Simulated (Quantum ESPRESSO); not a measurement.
Worked example: self-consistent single point of CaGe2Ru2 (I4/mmm, 5 atoms in the cell) in Quantum ESPRESSO

Level of theory: LDA (PZ), GBRV 1.5 ultrasoft (LDA) pseudopotentials (plane waves; Quantum ESPRESSO 7.5).

The input file:

```fortran
&control
  calculation = 'scf'
  prefix = 'pwscf'
  outdir = './work'
  pseudo_dir = './'
  verbosity = 'high'
  tprnfor = .true.
  tstress = .true.
/
&system
  ibrav = 7
  A = 4.273934000
  C = 9.998686000
  nat = 5
  ntyp = 3
  ecutwfc = 50
  ecutrho = 400
  occupations = 'smearing'
  smearing = 'gaussian'
  degauss = 0.0073499
/
&electrons
  conv_thr = 1e-10
/
ATOMIC_SPECIES
Ca    40.0780  ca_lda_v1.uspp.F.UPF
Ge    72.6300  ge_lda_v1.4.uspp.F.UPF
Ru   101.0700  ru_lda_v1.2.uspp.F.UPF
ATOMIC_POSITIONS crystal
Ca    0.000000000    0.000000000    0.000000000
Ge    0.000000000    0.366270000    0.366270000
Ge    0.000000000    0.633730000    0.633730000
Ru   -0.500000000    0.250000000    0.750000000
Ru   -0.500000000    0.750000000    0.250000000
K_POINTS automatic
5 5 5  0 0 0
```

Log, with long lists cut:

```
     G-vector sticks info
     --------------------
     sticks:   dense  smooth     PW     G-vecs:    dense   smooth      PW
     Sum        2645    1313    389                83293    29367    4711

     bravais-lattice index     =            7
     lattice parameter (alat)  =       8.0766  a.u.
     unit-cell volume          =     616.2617 (a.u.)^3
     number of atoms/cell      =            5
     number of atomic types    =            3
     number of electrons       =        70.00
     number of Kohn-Sham states=           42
     kinetic-energy cutoff     =      50.0000  Ry
     charge density cutoff     =     400.0000  Ry
     scf convergence threshold =      1.0E-10
     mixing beta               =       0.7000
     number of iterations used =            8  plain     mixing
     Exchange-correlation= SLA  PZ   NOGX NOGC
                           (   1   1   0   0   0   0   0)

     crystal axes: (cart. coord. in units of alat)
               a(1) = (   0.500000  -0.500000   1.169729 )
               a(2) = (   0.500000   0.500000   1.169729 )
               a(3) = (  -0.500000  -0.500000   1.169729 )

     reciprocal axes: (cart. coord. in units 2 pi/alat)
               b(1) = (  1.000000 -1.000000  0.000000 )
               b(2) = (  0.000000  1.000000  0.427450 )
               b(3) = ( -1.000000  0.000000  0.427450 )

     ./ca_lda_v1.uspp.F.UPF
     Pseudo is Ultrasoft + core correction, Zval = 10.0
     Using radial grid of  845 points,  6 beta functions with:
     Q(r) pseudized with  8 coefficients,  rinner =    1.500   1.500   1.500
                                                       1.500   1.500

     ./ge_lda_v1.4.uspp.F.UPF
     Pseudo is Ultrasoft + core correction, Zval = 14.0
     Using radial grid of  873 points,  6 beta functions with:
     Q(r) pseudized with  8 coefficients,  rinner =    1.400   1.400   1.400
                                                       1.400   1.400

   [... lines left out ...]
         5        Ru     tau(   5) = (   0.0000000   0.5000000   0.5848643  )

   Crystallographic axes

     site n.     atom                  positions (cryst. coord.)
         1        Ca     tau(   1) = (  0.0000000  0.0000000  0.0000000  )
         2        Ge     tau(   2) = (  0.0000000  0.3662700  0.3662700  )
         3        Ge     tau(   3) = (  0.0000000  0.6337300  0.6337300  )
         4        Ru     tau(   4) = ( -0.5000000  0.2500000  0.7500000  )
         5        Ru     tau(   5) = ( -0.5000000  0.7500000  0.2500000  )

     number of k points=    18  Gaussian smearing, width (Ry)=  0.0073
                       cart. coord. in units 2pi/alat
        k(    1) = (   0.0000000   0.0000000   0.0000000), wk =   0.0160000
        k(    2) = (  -0.2000000   0.0000000   0.0854899), wk =   0.1280000
        k(    3) = (  -0.4000000   0.0000000   0.1709798), wk =   0.1280000
   [... 15 lines left out ...]

     Dense  grid:    83293 G-vectors     FFT dimensions: (  72,  72,  72)

     Smooth grid:    29367 G-vectors     FFT dimensions: (  50,  50,  50)

     Initial potential from superposition of free atoms

     starting charge      67.9938, renormalised to      70.0000

     negative rho (up, down):  1.370E-01 0.000E+00
     Self-consistent Calculation

     iteration #  1     ecut=    50.00 Ry     beta= 0.70
     Davidson diagonalization with overlap

---- Real-time Memory Report at c_bands before calling an iterative solver
           323 MiB given to the printing process from OS
           111 MiB allocation reported by mallinfo(arena+hblkhd)
------------------
     ethr =  1.00E-02,  avg # of iterations =  2.0

     negative rho (up, down):  1.343E-01 0.000E+00

     total energy              =    -889.65542198 Ry
     estimated scf accuracy    <       1.33585080 Ry

     iteration #  2     ecut=    50.00 Ry     beta= 0.70
     Davidson diagonalization with overlap

---- Real-time Memory Report at c_bands before calling an iterative solver
           378 MiB given to the printing process from OS
           135 MiB allocation reported by mallinfo(arena+hblkhd)
------------------
     ethr =  1.91E-03,  avg # of iterations =  2.0

     negative rho (up, down):  1.363E-01 0.000E+00

     total energy              =    -890.04361294 Ry
   [... lines left out ...]
     estimated scf accuracy    <       0.39086591 Ry

   [... 5 blocks of this kind left out ...]

     iteration #  9     ecut=    50.00 Ry     beta= 0.70
     Davidson diagonalization with overlap

---- Real-time Memory Report at c_bands before calling an iterative solver
           383 MiB given to the printing process from OS
           141 MiB allocation reported by mallinfo(arena+hblkhd)
------------------
     ethr =  1.14E-10,  avg # of iterations =  2.2

     negative rho (up, down):  1.360E-01 0.000E+00

     total energy              =    -890.14479320 Ry
     estimated scf accuracy    <          1.3E-09 Ry

     iteration # 10     ecut=    50.00 Ry     beta= 0.70
     Davidson diagonalization with overlap

---- Real-time Memory Report at c_bands before calling an iterative solver
           383 MiB given to the printing process from OS
           142 MiB allocation reported by mallinfo(arena+hblkhd)
------------------
     ethr =  1.82E-12,  avg # of iterations =  4.1

     negative rho (up, down):  1.360E-01 0.000E+00
     End of self-consistent calculation

          k = 0.0000 0.0000 0.0000 (  3653 PWs)   bands (ev):

   -58.5740 -58.5465 -28.8071 -28.8071 -28.6413 -28.6413 -28.5729 -28.5349
   -27.0646 -10.8360 -10.7951 -10.7951 -10.7594 -10.7579 -10.7497 -10.7497
   -10.7399 -10.7247 -10.7157  -8.3542  -8.3542  -8.2721   2.6131   5.2585
     8.2408   9.6353   9.6353  10.0283  10.9682  11.7166  11.7166  12.6710
    13.0246  13.2643  13.4518  13.4518  14.4731  14.5811  16.8171  16.8171
    17.0616  17.1645

     occupation numbers
     1.0000   1.0000   1.0000   1.0000   1.0000   1.0000   1.0000   1.0000
     1.0000   1.0000   1.0000   1.0000   1.0000   1.0000   1.0000   1.0000
     1.0000   1.0000   1.0000   1.0000   1.0000   1.0000   1.0000   1.0000
     1.0000   1.0000   1.0000   1.0000   1.0000   1.0000   1.0000   1.0000
     0.9990   0.3778   0.0015   0.0015   0.0000   0.0000   0.0000   0.0000
     0.0000   0.0000

          k =-0.2000 0.0000 0.0855 (  3678 PWs)   bands (ev):

   -58.5713 -58.5491 -28.7928 -28.7914 -28.6587 -28.6573 -28.5691 -28.5382
   -27.0637 -10.8363 -10.7986 -10.7950 -10.7604 -10.7569 -10.7521 -10.7499
   -10.7390 -10.7257 -10.7157  -8.3689  -8.3518  -8.2723   2.9178   5.2312
     8.5460   9.4065   9.6163  10.3819  10.6704  11.3713  11.6762  12.4870
    12.8434  12.8626  12.8994  13.3314  14.5470  15.0263  16.0830  16.5621
    17.9393  18.1053

     occupation numbers
     1.0000   1.0000   1.0000   1.0000   1.0000   1.0000   1.0000   1.0000
     1.0000   1.0000   1.0000   1.0000   1.0000   1.0000   1.0000   1.0000
     1.0000   1.0000   1.0000   1.0000   1.0000   1.0000   1.0000   1.0000
     1.0000   1.0000   1.0000   1.0000   1.0000   1.0000   1.0000   1.0000
     1.0000   1.0000   1.0000   0.1039   0.0000   0.0000   0.0000   0.0000
     0.0000   0.0000

   [... 16 blocks of this kind left out ...]

     the Fermi energy is    13.2423 ev

!    total energy              =    -890.14479320 Ry
     estimated scf accuracy    <          5.8E-11 Ry
     smearing contrib. (-TS)   =      -0.00087769 Ry
     internal energy E=F+TS    =    -890.14391551 Ry

     The total energy is F=E-TS. E is the sum of the following terms:
     one-electron contribution =    -440.82450591 Ry
     hartree contribution      =     268.16883130 Ry
     xc contribution           =    -178.09085951 Ry
     ewald contribution        =    -539.39738139 Ry

     convergence has been achieved in  10 iterations

     negative rho (up, down):  1.360E-01 0.000E+00

     Forces acting on atoms (cartesian axes, Ry/au):

     atom    1 type  1   force =     0.00000000    0.00000000   -0.00000000
     atom    2 type  2   force =    -0.00000000    0.00000000   -0.01113842
     atom    3 type  2   force =     0.00000000    0.00000000    0.01113842
     atom    4 type  3   force =    -0.00000000    0.00000000    0.00000000
     atom    5 type  3   force =     0.00000000    0.00000000   -0.00000000

     Total force =     0.015752     Total SCF correction =     0.000010

     negative rho (up, down):  1.360E-01 0.000E+00
          total   stress  (Ry/bohr**3)                   (kbar)     P=      -70.34
  -0.00050607  -0.00000000  -0.00000000          -74.45       -0.00       -0.00
  -0.00000000  -0.00050607   0.00000000           -0.00      -74.45        0.00
  -0.00000000   0.00000000  -0.00042235           -0.00        0.00      -62.13

   JOB DONE.
```

The run converged in 10 iterations.

The starting cell comes from a database of computed structures (which also holds hypothetical and non-ambient phases and stackings), without a prior relaxation at this level. Its lattice was rescaled by up to half a per cent. Spin polarisation is off. With a pressure of about -7 GPa the cell is away from its equilibrium volume at this level.

Cost on one core of a shared machine: roughly 40 s.
